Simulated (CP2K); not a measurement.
A working CP2K input for LiI (Fm-3m, 2 atoms in the cell) (DFT PBE, GPW, DZVP-MOLOPT-PBE-GTH basis, GTH-PBE potentials (POTENTIAL_UZH)):

```
&GLOBAL
  PROJECT scf
  RUN_TYPE ENERGY_FORCE
  PRINT_LEVEL MEDIUM
&END GLOBAL
&FORCE_EVAL
  METHOD Quickstep
  STRESS_TENSOR ANALYTICAL
  &DFT
    BASIS_SET_FILE_NAME BASIS_MOLOPT_UZH
    POTENTIAL_FILE_NAME POTENTIAL_UZH
    &QS
      METHOD GPW
      EPS_DEFAULT 1E-11
    &END QS
    &MGRID
      CUTOFF 400
      REL_CUTOFF 50
      NGRIDS 5
    &END MGRID
    &SCF
      SCF_GUESS ATOMIC
      EPS_SCF 1E-6
      MAX_SCF 100
      ADDED_MOS 4
      &DIAGONALIZATION
        ALGORITHM STANDARD
      &END DIAGONALIZATION
      &MIXING
        METHOD BROYDEN_MIXING
        ALPHA 0.4
        NBUFFER 10
      &END MIXING
    &END SCF
    &KPOINTS
      SCHEME MONKHORST-PACK 6 6 6
      GAMMA_CENTERED T
    &END KPOINTS
    &XC
      &XC_FUNCTIONAL PBE
      &END XC_FUNCTIONAL
    &END XC
    &PRINT
      &MO
        EIGENVALUES T
        OCCUPATION_NUMBERS T
        NDIGITS 8
        FILENAME mo
        &EACH
          QS_SCF 0
        &END EACH
        ADD_LAST NUMERIC
      &END MO
      &MULLIKEN ON
      &END MULLIKEN
    &END PRINT
  &END DFT
  &SUBSYS
    &CELL
      A 4.27639100 0.00000000 0.00000000
      B 2.13819500 3.70346300 0.00000000
      C 2.13819500 1.23448800 3.49165900
      PERIODIC XYZ
    &END CELL
    &COORD
      SCALED
      Li       0.00000000     0.00000000     0.00000000
      I        0.50000000     0.50000000     0.50000000
    &END COORD
    &KIND Li
      BASIS_SET DZVP-MOLOPT-PBE-GTH-q3
      POTENTIAL GTH-PBE-q3
    &END KIND
    &KIND I
      BASIS_SET DZVP-MOLOPT-PBE-GTH-q7
      POTENTIAL GTH-PBE-q7
    &END KIND
  &END SUBSYS
  &PRINT
    &FORCES ON
    &END FORCES
    &STRESS_TENSOR ON
    &END STRESS_TENSOR
  &END PRINT
&END FORCE_EVAL
```

The run converged in 8 iterations: free energy E − TS -517.6561 eV; top of the valence band (on the code's own zero) 1.35 eV; gap on the k-point mesh 4.06 eV; pressure 0.03 GPa. Each of these slips is then made, one at a time:

(1)
```diff
-      CUTOFF 400
+      CUTOFF 20
```

(2)
```diff
-      I        0.50000000     0.50000000     0.50000000
+      I        4.27639050     2.46897550     1.74582950
```

Q: Predict the outcome of each change.

A: 
(1) A basis or grid far too coarse for these potentials. The run converged in 9 iterations without an error; against the sound input the free energy goes down by 9.96 eV/atom, the pressure goes from 0.03 to 85.01 GPa and the gap on the mesh goes from 4.060 to 4.394 eV.

(2) Fractional and Cartesian coordinates mixed up. The run converged in 10 iterations without an error; against the sound input the free energy goes up by 205 meV/atom, the pressure goes from 0.03 to 5.41 GPa, the largest force goes from 0.000 to 1.307 eV/Å and the gap on the mesh goes from 4.060 to 3.913 eV.

The starting cell comes from a database of computed structures (which also holds hypothetical and non-ambient phases and stackings), without a prior relaxation at this level. Its lattice was rescaled by a random factor within 2.5 % of one. Spin-orbit coupling is off. Values carry the incompleteness of an atom-centred basis.

Left out of this page: 4 runs of the series outside the window shown, repeating another row's setting, or not comparable.
